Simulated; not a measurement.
Start of a relaxation of (Mg,Al)(Si,Al)N2 alloy cell Al2MgN4Si (beta-NaFeO2 type (Pna2_1) start), prepared with a machine-learned potential:

```yaml
crystal:
  lattice:
    - [-5.38926, 0.01312, -5.04472]
    - [5.38094, 0.00906, -5.03594]
    - [-0.00169, -6.33595, -5.02628]
  atoms:
    - { symbol: Al, position: [0.14448, 0.73410, 0.11909] }
    - { symbol: Mg, position: [0.64621, 0.22977, 0.12512] }
    - { symbol: Al, position: [0.11533, 0.52715, 0.86916] }
    - { symbol: Mg, position: [0.60440, 0.01941, 0.87733] }
    - { symbol: Mg, position: [0.98384, 0.90054, 0.62456] }
    - { symbol: Al, position: [0.48530, 0.39607, 0.62393] }
    - { symbol: Al, position: [0.26922, 0.36156, 0.37132] }
    - { symbol: Mg, position: [0.76651, 0.85045, 0.37944] }
    - { symbol: Si, position: [0.51741, 0.59548, 0.87819] }
    - { symbol: Si, position: [0.02924, 0.10171, 0.87118] }
    - { symbol: Al, position: [0.22998, 0.14935, 0.12763] }
    - { symbol: Al, position: [0.72739, 0.65382, 0.12296] }
    - { symbol: Al, position: [0.35074, 0.77002, 0.37792] }
    - { symbol: Al, position: [0.85618, 0.28268, 0.37314] }
    - { symbol: Si, position: [0.39992, 0.97089, 0.62529] }
    - { symbol: Si, position: [0.89412, 0.47424, 0.62767] }
    - { symbol: N, position: [0.43121, 0.02376, 0.14433] }
    - { symbol: N, position: [0.95674, 0.54246, 0.11676] }
    - { symbol: N, position: [0.95135, 0.33836, 0.83826] }
    - { symbol: N, position: [0.40696, 0.81167, 0.86480] }
    - { symbol: N, position: [0.77107, 0.66237, 0.66537] }
    - { symbol: N, position: [0.28805, 0.18907, 0.63420] }
    - { symbol: N, position: [0.56161, 0.64148, 0.37949] }
    - { symbol: N, position: [0.08613, 0.18640, 0.35997] }
    - { symbol: N, position: [0.23234, 0.79185, 0.62561] }
    - { symbol: N, position: [0.72334, 0.31375, 0.61425] }
    - { symbol: N, position: [0.14191, 0.58192, 0.38655] }
    - { symbol: N, position: [0.64613, 0.08745, 0.40883] }
    - { symbol: N, position: [0.05741, 0.97793, 0.09415] }
    - { symbol: N, position: [0.52584, 0.48598, 0.11220] }
    - { symbol: N, position: [0.34363, 0.42020, 0.87222] }
    - { symbol: N, position: [0.85202, 0.92411, 0.88907] }
```

All values below come from PBE (plane waves to 420 eV, PAW). No spin–orbit coupling. Its k-point mesh 4×4×4, Fermi–Dirac width 0.01 eV.

Held fixed: nothing of the cell; free forces relaxed under 0.03 eV/Å.

What does it relax into, and how much energy is released?

The energy falls by 0.066 eV, and the end has space group P1.

```yaml
crystal:
  lattice:
    - [-5.40039, 0.00614, -5.04284]
    - [5.39445, 0.00787, -5.03662]
    - [-0.00390, -6.33044, -5.03080]
  atoms:
    - { symbol: Al, position: [0.14375, 0.73346, 0.11946] }
    - { symbol: Mg, position: [0.64634, 0.23227, 0.12619] }
    - { symbol: Al, position: [0.11602, 0.52732, 0.87018] }
    - { symbol: Mg, position: [0.60614, 0.02142, 0.87828] }
    - { symbol: Mg, position: [0.98645, 0.90262, 0.62426] }
    - { symbol: Al, position: [0.48624, 0.39816, 0.62277] }
    - { symbol: Al, position: [0.26778, 0.36139, 0.37147] }
    - { symbol: Mg, position: [0.76733, 0.85201, 0.37947] }
    - { symbol: Si, position: [0.51903, 0.59695, 0.87574] }
    - { symbol: Si, position: [0.02657, 0.09977, 0.87212] }
    - { symbol: Al, position: [0.23226, 0.14853, 0.12695] }
    - { symbol: Al, position: [0.72769, 0.65375, 0.12236] }
    - { symbol: Al, position: [0.35386, 0.77300, 0.37565] }
    - { symbol: Al, position: [0.85466, 0.27881, 0.37547] }
    - { symbol: Si, position: [0.39870, 0.97001, 0.62567] }
    - { symbol: Si, position: [0.89291, 0.47416, 0.62877] }
    - { symbol: N, position: [0.43402, 0.02603, 0.14272] }
    - { symbol: N, position: [0.95268, 0.53851, 0.11944] }
    - { symbol: N, position: [0.94956, 0.33592, 0.84009] }
    - { symbol: N, position: [0.41063, 0.81302, 0.86213] }
    - { symbol: N, position: [0.77376, 0.66544, 0.66263] }
    - { symbol: N, position: [0.28618, 0.18497, 0.63809] }
    - { symbol: N, position: [0.56259, 0.64362, 0.37797] }
    - { symbol: N, position: [0.08495, 0.18431, 0.35920] }
    - { symbol: N, position: [0.23239, 0.79077, 0.62478] }
    - { symbol: N, position: [0.72318, 0.31333, 0.61418] }
    - { symbol: N, position: [0.13990, 0.58285, 0.38924] }
    - { symbol: N, position: [0.64476, 0.08634, 0.40800] }
    - { symbol: N, position: [0.05568, 0.97789, 0.09483] }
    - { symbol: N, position: [0.52584, 0.48707, 0.11030] }
    - { symbol: N, position: [0.34400, 0.41944, 0.87314] }
    - { symbol: N, position: [0.85015, 0.92286, 0.88846] }
```
